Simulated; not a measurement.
For InSb (model structure, started from the beta GaS type, P6₃/mmc, No. 194, 8 atoms in the cell), PBEsol (PAW) gives:

- equilibrium lattice constant a: 4.437 Å
- lattice parameter c: 15.488 Å
- formation enthalpy: 0.179 eV/atom

### Question
What does PBE-D3(BJ) (plane waves, PAW) give for the same quantities?

### Answer

- lattice constant a: 4.801 Å (rises by 8.2 %)
- lattice parameter c: 13.761 Å (drops by 11 %)
- formation enthalpy: 0.201 eV/atom (goes up by 0.022 eV/atom)

Changes are worked out from the printed values. They are far larger than the usual shift between two such functionals in one minimum: the relaxations settled in differently shaped layers, flatter and wider with PBE-D3(BJ), which may be separate minima. So the changes, that of the formation enthalpy included, needn't be the effect of the functional alone.

Unless a cell is named, each level is at its own relaxed cell (PBEsol 33.00, PBE-D3(BJ) 34.34 Å³/atom).

Levels without +SOC leave out spin–orbit coupling, which shifts energies and cells of such heavy elements.

The program's density-functional and Hartree–Fock values are scalar-relativistic unless marked +SOC, with PAW data made under PBE.

A model structure was made by putting elements into a prototype or built by hand; it is no filed structure, need not be a known phase, and can be a saddle point held by its symmetry.
